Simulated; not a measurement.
Fluorite HgF₂

Computed with PBEsol+SOC (PAW).

Settings: plane-wave cutoff 520 eV, 10×10×10 k mesh, Fermi–Dirac smearing 0.01 eV, PAW data made under PBE.

Cell: measured lattice: a = b = c = 5.540 Å, α = β = γ = 90.00°.

```
Quantity            Result
--------  ----------------
band gap  0.38 eV (direct)
```

Note: cell and atoms aren't relaxed at this level (pressure -0.3 GPa).

Static lattice: no zero-point or thermal effects.
